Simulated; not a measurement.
```xyz
6
Lattice="-1.8510 1.8893 4.7938 1.7894 -1.8778 4.7650 1.8812 1.9080 -4.7893" Properties=species:S:1:pos:R:3 pbc="T T T"
Ti    -0.0141     1.8986     2.3571
Ti     0.0138     0.0028     0.0349
O     -0.0052     1.9092     4.3720
O     -0.0568     0.0037     7.5788
O      0.0286     1.9007     0.4089
O     -0.0289     0.0007     1.9831
```

No spin polarisation.

The values are results of PBEsol, no spin-orbit coupling, not measurements. Γ-centred 12×12×12 mesh, Fermi–Dirac width 0.05 eV.

**Question.** Predict the band gap and stress.

**Answer.** The band gap is 2.18 eV. The stress (xx, yy, zz, yz, xz, xy; compression positive) comes out as (9.04, 1.52, 3.24, -0.06, 0.63, -0.95) GPa.

The cells carry an imposed strain or load. Stability against distortions was not tested. All final runs are without spin polarisation. The cell was made from TiO2 in the anatase structure (space group I4_1/amd, No. 141) by this change: strain tensor (xx, yy, zz, yz, xz, xy) = (−2.63, +0.73, +0.07, +0.12, −0.65, +0.80) %.
